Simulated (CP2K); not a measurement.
## Worked example: self-consistent single point of BaHfS3 (R3m, 5 atoms in the cell) in CP2K

Method: CP2K 2026.2 with PBEsol, GPW, DZVP-MOLOPT-SR-GTH basis, GTH-PBE potentials (GTH_POTENTIALS).

This input was run:

```
&GLOBAL
  PROJECT scf
  RUN_TYPE ENERGY_FORCE
  PRINT_LEVEL LOW
&END GLOBAL
&FORCE_EVAL
  METHOD Quickstep
  STRESS_TENSOR ANALYTICAL
  &DFT
    BASIS_SET_FILE_NAME BASIS_MOLOPT
    POTENTIAL_FILE_NAME GTH_POTENTIALS
    &QS
      METHOD GPW
      EPS_DEFAULT 1E-10
    &END QS
    &MGRID
      CUTOFF 500
      REL_CUTOFF 40
      NGRIDS 5
    &END MGRID
    &SCF
      SCF_GUESS ATOMIC
      EPS_SCF 1E-6
      MAX_SCF 100
      ADDED_MOS 8
      &DIAGONALIZATION
        ALGORITHM STANDARD
      &END DIAGONALIZATION
      &MIXING
        METHOD BROYDEN_MIXING
        ALPHA 0.2
        NBUFFER 8
      &END MIXING
      &SMEAR ON
        METHOD FERMI_DIRAC
        ELECTRONIC_TEMPERATURE [K] 580.23
      &END SMEAR
    &END SCF
    &KPOINTS
      SCHEME MONKHORST-PACK 5 5 5
    &END KPOINTS
    &XC
      &XC_FUNCTIONAL
        &PBE
          PARAMETRIZATION PBESOL
        &END PBE
      &END XC_FUNCTIONAL
    &END XC
    &PRINT
      &MO
        EIGENVALUES T
        OCCUPATION_NUMBERS T
        NDIGITS 8
        FILENAME mo
        &EACH
          QS_SCF 0
        &END EACH
        ADD_LAST NUMERIC
      &END MO
      &MULLIKEN OFF
      &END MULLIKEN
    &END PRINT
  &END DFT
  &SUBSYS
    &CELL
      ABC 5.01166300 5.01166313 5.01166226
      ALPHA_BETA_GAMMA 89.98688393 89.98688693 89.98687550
      PERIODIC XYZ
    &END CELL
    &COORD
      Ba       0.04327046     0.04326055     0.04325064
      Hf       2.55952528     2.55893925     2.55835322
      S        2.57228694     2.57169785     0.05723318
      S        0.05841085     2.57227332     2.57168424
      S        2.57228643     0.05782176     2.57168424
    &END COORD
    &KIND Ba
      BASIS_SET DZVP-MOLOPT-SR-GTH-q10
      POTENTIAL GTH-PBE-q10
    &END KIND
    &KIND Hf
      BASIS_SET DZVP-MOLOPT-SR-GTH-q12
      POTENTIAL GTH-PBE-q12
    &END KIND
    &KIND S
      BASIS_SET DZVP-MOLOPT-SR-GTH-q6
      POTENTIAL GTH-PBE-q6
    &END KIND
  &END SUBSYS
  &PRINT
    &FORCES ON
    &END FORCES
    &STRESS_TENSOR ON
    &END STRESS_TENSOR
  &END PRINT
&END FORCE_EVAL
```

Output, abridged:

```
 GLOBAL| Method name                                                        CP2K
 GLOBAL| Project name                                                        scf
 GLOBAL| Run type                                                   ENERGY_FORCE

 TOTAL NUMBERS AND MAXIMUM NUMBERS

  Total number of            - Atomic kinds:                                   3
                             - Atoms:                                          5
                             - Shell sets:                                     5
                             - Shells:                                        29
                             - Primitive Cartesian functions:                 24
                             - Cartesian basis functions:                     88
                             - Spherical basis functions:                     79

  Maximum angular momentum of- Orbital basis functions:                        3
                             - Local part of the GTH pseudopotential:          2
                             - Non-local part of the GTH pseudopotential:      4

 SCF PARAMETERS         Density guess:                                    ATOMIC
                        max_scf:                                             100
                        max_diis:                                              4
                        eps_scf:                                        1.00E-06
                        eps_diis:                                       1.00E-01
                        eps_eigval:                                     1.00E-05
                        level_shift [a.u.]:                             0.000000
                        added MOs                                         8    0
                        Mixing method:                            BROYDEN_MIXING
                                                charge density mixing in g-space
                        Smear method:                                FERMI_DIRAC
                        Electronic temperature [K]:                        580.2
                        Electronic temperature [a.u.]:                  1.84E-03
                        Accuracy threshold:                             1.00E-10
                        No outer SCF

 Extrapolation method: initial_guess

 Number of electrons:                                                         40
 Number of occupied orbitals:                                                 20
 Number of molecular orbitals:                                                28

 Number of orbital functions:                                                 79
 Number of independent orbital functions:                                     79

 SCF WAVEFUNCTION OPTIMIZATION

  Step     Update method      Time    Convergence         Total energy    Change
     1 NoMix/Diag. 0.20E+00      -     1.82633760      -105.7527724240 -1.06E+02
     2 Broy./Diag. 0.20E+00      -     0.07549108      -105.5968408149  1.56E-01
     3 Broy./Diag. 0.20E+00      -     0.14467907      -105.6466565352 -4.98E-02
     4 Broy./Diag. 0.20E+00      -     0.03919999      -105.6967784375 -5.01E-02
     5 Broy./Diag. 0.20E+00      -     0.02808335      -105.4771511631  2.20E-01
     6 Broy./Diag. 0.20E+00      -     0.00326296      -105.4460526181  3.11E-02
     7 Broy./Diag. 0.20E+00      -     0.00617258      -105.4682087055 -2.22E-02
   [... 2 lines left out ...]
    10 Broy./Diag. 0.20E+00      -     0.00009057      -105.4803738723  8.95E-04
    11 Broy./Diag. 0.20E+00      -     0.00003046      -105.4801703639  2.04E-04
    12 Broy./Diag. 0.20E+00      -     0.00000612      -105.4801244133  4.60E-05
    13 Broy./Diag. 0.20E+00      -     0.00000337      -105.4801228373  1.58E-06
    14 Broy./Diag. 0.20E+00      -     0.00000008      -105.4801218465  9.91E-07

  *** SCF run converged in    14 steps ***

  Electronic density on regular grids:        -39.9999999993        0.0000000007
  Core density on regular grids:               39.9999999952       -0.0000000048
  Total charge density on r-space grids:       -0.0000000040
  Total charge density g-space grids:          -0.0000000040

  Overlap energy of the core charge distribution:               0.00000000122132
  Self energy of the core charge distribution:               -197.31709773813066
  Core Hamiltonian energy:                                     41.75594687915336
  Hartree energy:                                              66.51752103840202
  Exchange-correlation energy:                                -16.43649122340576
  Electronic entropic energy:                                  -0.00000080372499
  Fermi energy:                                                 0.23323599755195

  Total energy:                                              -105.48012184648275
  Total energy (extrapolated to T->0):                       -105.48012144462025

 ENERGY| Total FORCE_EVAL ( QS ) energy [hartree]           -105.480124282582409

 FORCES| Atomic forces [hartree/bohr]
 FORCES|   Atom     x               y               z               |f|
 FORCES|      1  1.21278647E-04  1.21250683E-04  1.21230057E-04   2.10016583E-04
 FORCES|      2 -4.56611227E-04 -4.56507246E-04 -4.56405075E-04   7.90694802E-04
 FORCES|      3 -1.38590362E-04 -1.38558875E-04  5.21308561E-04   5.56927703E-04
 FORCES|      4  5.21242873E-04 -1.38704081E-04 -1.38678632E-04   5.56924337E-04
 FORCES|      5 -1.38584629E-04  5.21275728E-04 -1.38678944E-04   5.56925429E-04
 FORCES| Sum    -9.12646988E-05 -9.12437911E-05 -9.12240321E-05
 FORCES| Total atomic force                                       1.58039548E-04

 STRESS| Analytical stress tensor [bar]
 STRESS|                        x                   y                   z
 STRESS|      x       -3.16227334977E+04  -4.50683045820E+01  -4.49822318354E+01
 STRESS|      y       -4.50683045820E+01  -3.16227412365E+04  -4.49919163501E+01
 STRESS|      z       -4.49822318354E+01  -4.49919163501E+01  -3.16225970207E+04
 STRESS| 1/3 Trace                                            -3.16226905850E+04
```

The run converged in 14 iterations.

The starting cell comes from a database of computed structures (which also holds hypothetical and non-ambient phases and stackings), without a prior relaxation at this level. Values carry the incompleteness of an atom-centred basis. The potentials were made for another functional than the one used. With a pressure of about -3 GPa the cell is away from its equilibrium volume at this level.

Cost on one core of a shared machine: roughly 40 s.
